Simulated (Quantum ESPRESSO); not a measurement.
**How a calculation on a (001) slab of La2O3 (cut from a parent of space group no. 164; 10 atoms in the cell) responds to its settings**

```yaml
crystal:
  lattice:
    - [3.93078, 0.00000, 0.00000]
    - [-1.96539, 3.40415, 0.00000]
    - [0.00000, 0.00000, 25.56460]
  atoms:
    - { symbol: La, position: [0.66464, 0.33405, 0.36792] }
    - { symbol: La, position: [0.33698, 0.66501, 0.48716] }
    - { symbol: La, position: [0.66850, 0.34105, 0.60906] }
    - { symbol: La, position: [0.32444, 0.65810, 0.72548] }
    - { symbol: O, position: [0.67010, 0.32903, 0.27460] }
    - { symbol: O, position: [0.32234, 0.65988, 0.34226] }
    - { symbol: O, position: [0.00344, 0.00502, 0.42987] }
    - { symbol: O, position: [0.66834, 0.33334, 0.51314] }
    - { symbol: O, position: [0.34119, 0.67591, 0.58275] }
    - { symbol: O, position: [0.00003, 0.99860, 0.66733] }
```

Base run A: PBE, GBRV 1.5 ultrasoft (PBE) pseudopotentials (Quantum ESPRESSO), self-consistent single point.

Its settings: ecutwfc = 40 Ry; ecutrho = 200 Ry; occupations = smearing; smearing = cold; degauss = 0.0099958 Ry; mixing_mode = local-TF; potentials = {La: la_pbe_v1.uspp.F.UPF, O: o_pbe_v1.2.uspp.F.UPF}; K_POINTS = automatic 4 4 1 0 0 0; conv_thr = 1e-10 Ry; mixing_beta = 0.3.

The starting cell comes from a database of computed structures (which also holds hypothetical and non-ambient phases and stackings), without a prior relaxation at this level. The slab is cut from that crystal, and its faces are unrelaxed. Its atoms were displaced at random. Spin polarisation is off, though cut faces can carry moments; the slab shows no gap. The two faces of this cut differ, and no dipole correction was used. In the base run, forces exceed 1 eV/Å. Without a gap this mesh is coarse (it stands for a supercell whose shortest in-plane vector is 16 Å).

```tsv
run	change	largest force (eV/Å)
A	base	1.901
B	pseudopotentials: {La: la_pbe_v1.uspp.F.UPF, O: o_pbe_v1.2.uspp.F.UPF} → {La: la_lda_v1.uspp.F.UPF, O: o_lda_v1.2.uspp.F.UPF} [LDA (PZ)]	2.034
C	pseudopotentials: {La: la_pbe_v1.uspp.F.UPF, O: o_pbe_v1.2.uspp.F.UPF} → {La: la_pbesol_v1.uspp.F.UPF, O: o_pbesol_v1.2.uspp.F.UPF} [PBEsol]	1.945
D	input_dft: default → rpbe [RPBE]	1.896
E	input_dft: default → revpbe [revPBE]	1.894
F	input_dft: default → blyp [BLYP]	1.885
G	input_dft: default → wc [Wu-Cohen GGA]	1.900
H	input_dft: default → pw91 [PW91]	1.901
```

Run H against A: The largest force stays at 1.901 eV/Å.

Run C against A: The largest force goes from 1.901 to 1.945 eV/Å.
